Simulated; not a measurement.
Starting structure for Ru on the 1x1 (0001) surface of hcp Co, ferromagnetic, one in a 2x2 cell, started at the site 'bridge Co-Co (span 2.5 Å)'.

```yaml
crystal:
  lattice:
    - [4.98583, 0.00000, 0.00000]
    - [-2.49292, 4.31786, 0.00000]
    - [0.00000, 0.00000, 25.50000]
  atoms:
    - { symbol: Co, position: [0.33333, 0.16667, 0.38286] }
    - { symbol: Co, position: [0.33333, 0.66667, 0.38286] }
    - { symbol: Co, position: [0.83333, 0.16667, 0.38286] }
    - { symbol: Co, position: [0.83333, 0.66667, 0.38286] }
    - { symbol: Co, position: [0.16667, 0.33333, 0.45946] }
    - { symbol: Co, position: [0.16667, 0.83333, 0.45946] }
    - { symbol: Co, position: [0.66667, 0.33333, 0.45946] }
    - { symbol: Co, position: [0.66667, 0.83333, 0.45946] }
    - { symbol: Co, position: [0.33333, 0.16667, 0.54054] }
    - { symbol: Co, position: [0.33333, 0.66667, 0.54054] }
    - { symbol: Co, position: [0.83333, 0.16667, 0.54054] }
    - { symbol: Co, position: [0.83333, 0.66667, 0.54054] }
    - { symbol: Co, position: [0.16667, 0.33333, 0.61714] }
    - { symbol: Co, position: [0.16667, 0.83333, 0.61714] }
    - { symbol: Co, position: [0.66667, 0.33333, 0.61714] }
    - { symbol: Co, position: [0.66667, 0.83333, 0.61714] }
    - { symbol: Ru, position: [0.16667, 0.08333, 0.71518] }
```

Calculation: PBE (plane waves to 420 eV, PAW).

Set-up: 17 atoms, 6.0 Å thick at the start under the adsorbate (thin: gaps and levels are the slab's own); mesh 7x7x1; 0.1 eV smearing; dipole correction on; 8 atoms held, the rest relaxed; start symmetry kept, larger cells not searched; spin-polarised, no spin-orbit, no U, no dispersion correction. Held atoms (counted from 1): 1, 2, 3, 4, 5, 6, 7, 8.

Task: Which atoms move most when this structure relaxes, how far, and what energy is gained?

Result: the energy falls by 2.06 eV. The run ends with a moment of 29.0 μB a cell. Ru's moment was started against the cobalt's and ended along it, so the energy gained may include part of this flip. At the end it is bonded to 3 Co. In PBE it is, or lies within 0.03 eV of, the lowest of the starts that converged. Moves over a fifth of the largest (Å, atoms counted from 1):

```csv
atom,Δx,Δy,Δz
Ru17,0.62,0.36,-0.68
```

Path of the relaxation:

```csv
step,E − E_final (eV),largest force component (eV/Å)
1,2.065,2.269
3,0.434,1.891
4,0.204,0.750
6,0.072,0.076
7,0.062,0.071
9,0.028,0.271
10,0.004,0.126
12,0.000,0.016
```
